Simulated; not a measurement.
# BN: response to strain

The reference is BN in the zinc blende structure (space group F-43m, No. 216; a = 3.606 Å). Axes: x, y, z lie along the cube axes.

Strains are applied to the cell and any free atomic positions relax; under biaxial strain the out-of-plane vector relaxes too.

Levels (PAW): PBEsol (420 eV, no spin-orbit coupling); r2SCAN (500 eV, spin-orbit coupling left out); HSE06 (420 eV, without spin-orbit coupling).

Band gaps by level, all at the geometries relaxed with PBEsol:

```csv
case,PBEsol,r2SCAN,HSE06
base,4.30 eV,5.01 eV,5.80 eV
"biaxial strain +1.78 %, plane normal [001], relaxed out of plane",3.82 eV,4.51 eV,5.30 eV
"biaxial strain +1.84 %, plane normal [001], relaxed out of plane",3.81 eV,4.50 eV,5.29 eV
isotropic strain −2.79 %,4.38 eV,5.11 eV,5.91 eV
```

Single points use the geometry relaxed with PBEsol. HSE06 was sampled on its mesh, a few special points and the semilocal edge points, so its gap is an upper bound. No phonon test of stability was made.
